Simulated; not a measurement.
The reference is IrO2 in the rutile structure (space group P4_2/mnm, No. 136; a = 4.5293 Å, c = 3.1798 Å).

(Cell as relaxed with PBE.)

Levels (PAW): PBE (420 eV, no spin-orbit coupling); r2SCAN (500 eV, no SOC).

Each level relaxes its own structure.

```json
[
 {"quantity": "volume per atom", "PBE": "10.87 Å³", "r2SCAN": "?"},
 {"quantity": "lattice parameter a", "PBE": "4.529 Å", "r2SCAN": "?"},
 {"quantity": "lattice parameter c", "PBE": "3.180 Å", "r2SCAN": "?"},
 {"quantity": "band gap", "PBE": "zero", "r2SCAN": "?"}
]
```

What does r2SCAN give?


- volume per atom, r2SCAN: 10.61 Å³
- lattice parameter a, r2SCAN: 4.488 Å
- lattice parameter c, r2SCAN: 3.161 Å
- band gap, r2SCAN: zero

PBE's volume per atom lies 0.26 Å³ above r2SCAN's (2.5 %); PBE's lattice parameter a lies 0.0416 Å above r2SCAN's (0.9 %); PBE's lattice parameter c lies 0.0183 Å above r2SCAN's (0.6 %); the two agree on the band gap. Neither level is exact; r2SCAN is the comparison here, not a measurement.

No phonon test of stability was made. No Hubbard U is applied, and correlation can decide whether such a compound is a metal. All final runs are without spin polarisation.
